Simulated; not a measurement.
Formation energies of neutral defects against the elements (graphite for carbon, diatomic gases, S8), in CoSi (P2_13) (eV), each at one geometry relaxed with PBE and evaluated with PBE, r2SCAN. Set-up: 64-site cell; 4×4×4 shifted k-points; no Hubbard U; energies good to tenths of an eV; the relaxation kept the symmetry of the starting site; flagged in the runs: for some of the defects a host that isn't quite at rest in this cell.

| defect | PBE | r2SCAN |
|---|---|---|
| B on the Si site | 1.62 | 1.86 |
| Co vacancy | 1.42 | 1.36 |
| Co on the Si site | 2.24 | 2.53 |
| Ni on the Co site | 0.12 | -0.09 |
| Si vacancy | 2.61 | 2.79 |
| Si on the Co site | 3.36 | 3.19 |

PBE less r2SCAN: over the 6 rows with both numbers (drawn at random from the settled rows of this host; unsettled states are left out), mean -0.05 eV, median -0.06 eV, mean size 0.20 eV, from -0.29 to 0.22 eV.
